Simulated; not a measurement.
## Cu3N: response to strain

Take Cu₃N (space group Pm-3m, No. 221; a = 3.765 Å) as the base.

Strains are applied to the cell and any free atomic positions relax.

Calculations: PBEsol/PAW, spin-orbit coupling left out.

Candidates:
(a) isotropic strain +1.20 %
(b) isotropic strain +3.00 %
(c) isotropic strain +1.80 %
(d) isotropic strain +0.60 %
(e) isotropic strain +2.40 %

Notes on the quantities. energy relative to the base: free energy F.

Q: Order them by energy relative to the base, highest first.

A: (b) isotropic strain +3.00 % (+41 meV/atom), (e) isotropic strain +2.40 % (+27 meV/atom), (c) isotropic strain +1.80 % (+15 meV/atom), (a) isotropic strain +1.20 % (+6.9 meV/atom), (d) isotropic strain +0.60 % (+1.8 meV/atom)

Stability against distortions was not tested. All final runs are without spin polarisation.
